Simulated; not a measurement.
The parent structure is ZnSiP2 in the chalcopyrite structure (space group I-42d, No. 122; a = 5.353 Å, c = 10.445 Å). Axes: x, y, z lie along a, b, c of the conventional cell.

Calculations: DFT with PBEsol, PAW potentials and a 420 eV plane-wave cutoff, no spin-orbit coupling.

Strains are applied to the cell and any free atomic positions relax.

One change was made to it. Results:

```tsv
quantity	base	after
shortest interatomic distance	2.255 Å	2.245 Å
energy relative to the base (free energy F)	0 meV/atom	+4.3 meV/atom
valence-band top at Γ (three highest levels, from the VBM)	0.00, -0.12, -0.12 eV	0.00, -0.23, -0.30 eV
```

Task: Which of these changes matches the shifts?
A) tensor shear ε_xz = +2.00 %
B) tensor shear ε_xz = +0.40 %
C) tensor shear ε_xz = +0.80 %
D) tensor shear ε_xz = +1.60 %

Result: D, tensor shear ε_xz = +1.60 %. For comparison, the energy relative to the base in the other runs: tensor shear ε_xz = +0.40 % gives +0.3 meV/atom; tensor shear ε_xz = +0.80 % gives +1.1 meV/atom; tensor shear ε_xz = +2.00 % gives +6.7 meV/atom.

The levels and masses belong to the bands next to the band gap. Stability against distortions was not tested.
